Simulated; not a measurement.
**Carrier properties of GaP (I-4m2)**

```
CELL_PARAMETERS angstrom
      0.00000     2.80996     2.63623
      2.80996     0.00000     2.63623
      2.80996     2.80996     0.00000
ATOMIC_POSITIONS crystal
  Ga 0.00000 0.00000 0.00000
  P  0.25000 0.25000 0.25000
```

Computed with PBE with spin-orbit coupling, rigid bands (plane waves, PAW). Condition of this run: biaxial stress in (001) of -4.2 GPa (compression positive) (the target of the relaxation). How the cell was made: cell and atoms relaxed with PBEsol, then loaded as said.

```yaml
band_gap: 1.06 eV
electron conductivity mass (300 K, dilute): 0.25 (x), 0.25 (y), 0.90 (z) mₑ
hole conductivity mass (300 K, dilute): 0.43 (x), 0.43 (y), 0.176 (z) mₑ
effective density of states N_c (300 K): 1.2e19 cm⁻³
effective density of states N_v (300 K): 4.0e18 cm⁻³
density_of_states_mass_electrons: 0.60 mₑ
density_of_states_mass_holes: 0.30 mₑ
Seebeck coefficient, n-type 1e19 cm⁻³, 300 K: -233 μV/K
Seebeck coefficient, p-type 1e19 cm⁻³, 300 K: 183 μV/K
```

Rigid bands; masses and Seebeck coefficients take one relaxation time τ for all states and one kind of carrier; polarons and phonon drag are left out. Geometry: cell and atoms relaxed with PBEsol.
